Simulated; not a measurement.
Worked example: self-consistent single point of a (110) slab of Cs2O2 (cut from a parent of space group no. 71; 8 atoms in the cell) in the unnamed code.

Method of the run: PBEsol, default PAW files made with PBE (plane waves; the unnamed code).

```
CsO
1.0
    5.38908     0.00000     0.00000
   -5.53157     5.38719     0.00000
    0.00000     0.00000    20.31558
Cs O
4 4
Cartesian
 -1.82900   4.36810   8.36929
  0.97414   1.71286   8.36929
 -0.10387   2.68800  11.94629
  2.69927   0.03276  11.94629
  3.57579   1.76596   9.73860
  0.95843   4.31500   7.00000
  5.30092   0.08586  13.31558
  2.68356   2.63490  10.57698
```

Reference input (self-consistent single point, DFT, PBEsol, plane waves, default PAW files made with PBE): basis.ecutwfc = 420 eV; kpoints.mp_grid.grid = 5 5 1; hamiltonian.xc = pbesol; hamiltonian.pseudopotentials = {kind: paw} (the program's default PAW files); scf.occupations.method = fermi_dirac; scf.occupations.width = 0.05 eV. This run's input differs from it in these lines:

Unnamed-code input:
```diff
@@ -16,3 +16,3 @@
 basis:
-  ecutwfc: 420.0
+  ecutwfc: 505.0
 kpoints:
```

The program printed (abridged):

```
SCF iter   1: F=—  HF=-24581.570427 eV  |F-HF|=—  |Δ(HF+E_count)|=         —  Δρ=1.27e-2  dr2=1.37e0  ethr=1.77e-3  ⟨swp⟩=13.9  Hψ=2239  notcnv=0  defer=14
all-band conjugate gradients solve this SCF's bands
preconditioner: auto → LDOS
SCF iter   2: F=—  HF=-24581.521700 eV  |F-HF|=—  |Δ(HF+E_count)|=   4.87e-2  Δρ=1.18e-2  dr2=3.01e-1  ethr=1.77e-3  ⟨swp⟩=2.0  Hψ=460  notcnv=0  defer=17
   [... lines left out ...]
SCF iter   9: F=—  HF=-24581.491302 eV  |F-HF|=—  |Δ(HF+E_count)|=   1.99e-4  Δρ=3.37e-5  dr2=9.23e-6  ethr=2.35e-7  ⟨swp⟩=2.0  Hψ=535  notcnv=0  defer=17
SCF iter  10: F=—  HF=-24581.491204 eV  |F-HF|=—  |Δ(HF+E_count)|=   9.83e-5  Δρ=9.15e-6  dr2=8.95e-7  ethr=1.54e-8  ⟨swp⟩=2.2  Hψ=589  notcnv=0  defer=17
SCF iter  11: F=—  HF=-24581.491205 eV  |F-HF|=—  |Δ(HF+E_count)|=   5.68e-7  Δρ=4.25e-6  dr2=1.01e-7  ethr=1.49e-9  ⟨swp⟩=2.3  Hψ=516  notcnv=0  defer=17
SCF iter  12: F=-24581.491205 eV  HF=-24581.491205 eV  |F-HF|=1.87e-8  |Δ(HF+E_count)|=   1.67e-7  Δρ=5.76e-6  dr2=7.21e-8  ethr=1.67e-10  ⟨swp⟩=16.1  Hψ=1718  notcnv=0
SCF 1 converged in 12 iterations: F = -24581.491205 eV  dr2 = 7.21e-8
Free energy (F): -24581.491205 eV
Internal energy: -24581.308612 eV  (E = F + TS)
E sigma→0 (E₀):  -24581.399908 eV
Entropy (-TS):   -0.182593 eV (-22.824 meV/atom)
Fermi energy:    -1.707270 eV
--- Forces (eV/Å), atoms counted from 1 ---
  atom   1  Cs     0.04333086     0.07398483    -0.65974181
  atom   2  Cs    -0.07281325    -0.04527195    -0.65974181
  atom   3  Cs     0.07281325     0.04527195     0.65974181
  atom   4  Cs    -0.04333086    -0.07398483     0.65974181
  atom   5  O     -0.85581916     0.83348178     0.78464984
  atom   6  O     -0.03262086     0.03176944     1.17878102
  atom   7  O      0.03262086    -0.03176944    -1.17878102
  atom   8  O      0.85581916    -0.83348178    -0.78464984
--- Stress (GPa, compression-positive) ---
       -0.586581       0.305227       0.279541
        0.305227      -0.570434      -0.272245
        0.279541      -0.272245      -0.918852
  P = ⅓ Tr σ = -0.6920 GPa (-6.920 kbar)
  The stress holds the Pulay correction. Without it, at fixed plane waves, as pw.x and ABINIT print it: P = -0.6938 GPa
```

The run converged in 12 iterations. Against the reference run the free energy falls by 3.3 meV/atom and the largest force moves little (1.432 to 1.429 eV/Å).

The starting cell comes from a database of computed structures (which also holds hypothetical and non-ambient phases and stackings), without a prior relaxation at this level. The slab is cut from that crystal, and its faces are unrelaxed. The cut breaks O–O bonds of the peroxide and leaves a lone O atom on each face (atoms 6 and 7); only atoms 5 and 8 still form a peroxide pair. Its lattice was rescaled by up to half a per cent. Spin polarisation is off, though the lone O atoms are open-shell and can carry moments; the missing gap belongs to this spin-unpolarised state of the broken faces, not to bulk Cs2O2. Forces in this geometry exceed 1 eV/Å.
